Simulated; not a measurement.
**A computed series for SnSe2: pressure series**

Base system: SnSe₂ in the CdI2 type structure (space group P-3m1, No. 164; a = 3.840 Å, c = 6.006 Å; layered, stacked along the Cartesian z axis).

Cell and atoms are relaxed at each pressure.

Computed with PBE-D3(BJ) (plane waves to 420 eV, PAW, spin-orbit coupling left out).

### Question
Only one of these keeps a band gap. Which?
(A) pressure 2.1 GPa
(B) pressure 15 GPa
(C) pressure 30 GPa

### Answer
A, pressure 2.1 GPa. Computed: pressure 30 GPa: zero; pressure 2.1 GPa: 0.08 eV; pressure 15 GPa: zero

A case with no gap was solved on a k-mesh chosen for an insulator, which is coarse for it. Load acts through the strain it causes; cell and atoms are relaxed under it. Stability against distortions was not tested. Competing high-pressure phases were not computed. The final runs are not spin-polarised. The small gap of SnSe2 under pressure 2.1 GPa can change with the level of theory, and a k-mesh finer than the 10 × 10 × 6 used here could narrow or close it.

The program is an electronic-structure code.
